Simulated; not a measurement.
Band offset of GaP/GaAs (001) on GaAs by the potential line-up, from a (001) superlattice of 9 double layers of GaP and 11 of GaAs (both in the zinc blende type), in-plane lattice that of GaAs; the cell holds Ga20P9As11. Offsets are the edge of GaAs less that of GaP.

Methods: PBE (plane waves to 420 eV, PAW); HSE06 (plane waves to 420 eV, PAW). Geometries and values that name no level are of the first. Scalar-relativistic, without spin–orbit coupling; PBE gaps are too small against experiment. Its k-point mesh 8×8×1, Fermi–Dirac width 0.01 eV. HSE06 ran on meshes of its own (5×5×4); its edges and gaps are taken over the mesh and over extra points off it, mostly where PBE has its edges.

```csv
quantity (eV),GaP,GaAs
valence edge over the bulk's mean potential (HSE06),2.800,1.198
conduction edge over the same (HSE06),4.474,2.193
```

In the superlattice the mean electrostatic potential energy in GaAs lies +1.713 eV against that in GaP (PBE).

Problem. Work out the offsets and the type of alignment.

Solution. Valence: 1.198 − (2.800) + (+1.713) = +0.111 eV. Conduction: 2.193 − (4.474) + (+1.713) = -0.568 eV. The junction is type I (straddling).
